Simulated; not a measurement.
Cell and atoms of molten Hf$_{18}$O$_{36}$Cu$_{2}$: The frame is taken from the liquid, at a set temperature of 3300 K (mean kinetic temperature of the stretch 2989 K), run with the CHGNet potential and a short-range wall. O atoms were pushed apart under 1.9 Å during the dynamics, to hinder bonds among them. The volume is set by the preparation, not predicted. It is a model cell: composition and starting density were chosen by hand, and all elements were melted together. The stretch lasted under a few ps.

```
CuHf9O18
1.0
    8.96718     0.00000     0.00000
    0.00000     8.96718     0.00000
    0.00000     0.00000     8.96718
Hf O Cu
18 36 2
Direct
  0.88344   0.26088   0.09140
  0.52184   0.77204   0.50458
  0.26735   0.93227   0.39729
  0.11647   0.88086   0.03414
  0.62730   0.48033   0.73182
  0.19846   0.29759   0.12998
  0.04596   0.71431   0.66498
  0.39037   0.29756   0.47398
  0.95016   0.10990   0.46200
  0.92619   0.33171   0.73833
  0.31834   0.11273   0.78198
  0.50957   0.00849   0.09283
  0.27392   0.50729   0.86492
  0.73602   0.98104   0.69749
  0.83409   0.89426   0.20525
  0.80380   0.64764   0.99874
  0.76366   0.51853   0.37061
  0.15279   0.60439   0.28303
  0.00747   0.36459   0.26508
  0.41756   0.55251   0.73065
  0.42635   0.85212   0.25885
  0.06728   0.90229   0.55973
  0.45584   0.29274   0.68255
  0.60113   0.03017   0.85812
  0.02741   0.59459   0.44956
  0.11022   0.47748   0.72471
  0.18210   0.74652   0.82590
  0.34077   0.27481   0.97108
  0.19507   0.19571   0.40272
  0.91534   0.10261   0.73516
  0.32926   0.97768   0.93100
  0.84562   0.31985   0.54547
  0.31343   0.46424   0.32419
  0.71743   0.77248   0.34754
  0.65738   0.81585   0.06509
  0.60989   0.38047   0.40662
  0.61960   0.56604   0.92128
  0.10634   0.86359   0.25320
  0.15132   0.26075   0.67597
  0.81571   0.44724   0.88039
  0.71775   0.12257   0.13988
  0.72368   0.43226   0.11609
  0.90598   0.89493   0.01547
  0.32229   0.71062   0.48746
  0.68710   0.65168   0.58870
  0.42324   0.99881   0.54532
  0.93154   0.09906   0.27197
  0.18640   0.62981   0.05407
  0.82595   0.77711   0.76022
  0.07235   0.34259   0.98416
  0.91434   0.66410   0.17966
  0.15480   0.08360   0.04170
  0.38927   0.13809   0.25734
  0.73515   0.06211   0.46818
  0.49936   0.61104   0.08282
  0.51682   0.35368   0.16568
```

Computed with PBE, scalar-relativistic without spin-orbit coupling (plane waves to 420 eV, PAW). Sampling: the zone centre alone; Fermi-Dirac width 0.1 eV; no spin polarisation.

What static pressure (without the ions' kinetic part) does the frame have on this sampling and cutoff?

8.15 GPa

Predict the force on each atom.


| atom | Fx | Fy | Fz |
|---|---|---|---|
| Hf1 | -1.86 | 1.79 | 2.28 |
| Hf2 | 2.54 | 1.44 | -2.46 |
| Hf3 | -0.11 | 3.19 | -0.03 |
| Hf4 | 4.21 | -2.80 | -3.21 |
| Hf5 | -2.24 | -0.66 | -2.09 |
| Hf6 | 4.62 | -4.36 | 8.11 |
| Hf7 | -1.43 | -0.98 | -0.57 |
| Hf8 | -1.56 | -1.21 | -3.14 |
| Hf9 | 2.70 | 2.64 | 8.75 |
| Hf10 | 7.82 | -2.64 | -0.45 |
| Hf11 | 0.31 | 4.96 | -3.57 |
| Hf12 | 0.45 | -0.18 | -0.24 |
| Hf13 | -3.85 | -0.21 | 2.35 |
| Hf14 | -0.17 | -0.37 | 0.92 |
| Hf15 | -2.99 | 1.72 | 5.78 |
| Hf16 | -0.02 | 1.19 | -2.41 |
| Hf17 | 2.76 | 1.43 | -0.98 |
| Hf18 | -0.12 | 0.96 | -0.07 |
| O19 | -0.99 | 0.92 | -1.47 |
| O20 | 2.56 | 2.08 | -2.64 |
| O21 | 0.21 | 0.10 | -0.30 |
| O22 | 0.28 | 2.06 | -2.00 |
| O23 | 1.47 | -0.85 | 0.74 |
| O24 | -0.77 | 0.87 | -0.34 |
| O25 | -2.69 | 0.54 | 2.66 |
| O26 | -2.20 | 4.67 | 0.19 |
| O27 | -0.26 | 0.89 | -0.41 |
| O28 | 2.72 | 1.17 | -3.10 |
| O29 | -1.13 | -1.66 | 0.86 |
| O30 | -0.99 | 0.20 | 0.70 |
| O31 | 2.69 | -4.45 | 2.43 |
| O32 | -0.69 | 2.01 | -1.54 |
| O33 | 0.26 | -1.57 | -0.14 |
| O34 | -1.43 | -2.15 | 1.74 |
| O35 | -0.73 | 0.14 | 0.63 |
| O36 | -2.40 | -0.26 | 0.56 |
| O37 | -4.64 | 1.83 | -0.36 |
| O38 | -0.57 | -1.13 | 0.45 |
| O39 | 1.89 | -5.19 | 0.94 |
| O40 | 1.74 | -1.26 | -1.90 |
| O41 | -2.83 | -2.13 | -1.00 |
| O42 | 1.65 | -0.43 | 3.30 |
| O43 | 1.28 | -0.07 | -4.65 |
| O44 | -2.96 | 0.40 | -0.74 |
| O45 | -0.71 | -3.64 | -0.28 |
| O46 | 0.11 | -0.09 | 1.85 |
| O47 | 0.64 | -1.01 | -7.97 |
| O48 | 0.88 | -1.19 | 1.16 |
| O49 | 2.43 | -0.09 | 0.57 |
| O50 | -4.72 | 1.49 | -4.67 |
| O51 | 0.58 | -0.79 | 1.76 |
| O52 | -3.02 | 3.70 | 2.20 |
| O53 | 2.40 | 0.17 | -1.88 |
| O54 | -0.04 | -1.97 | 2.40 |
| Cu55 | -1.06 | 0.80 | 1.32 |
| Cu56 | -0.01 | -0.05 | -0.02 |
(forces in eV/Å)
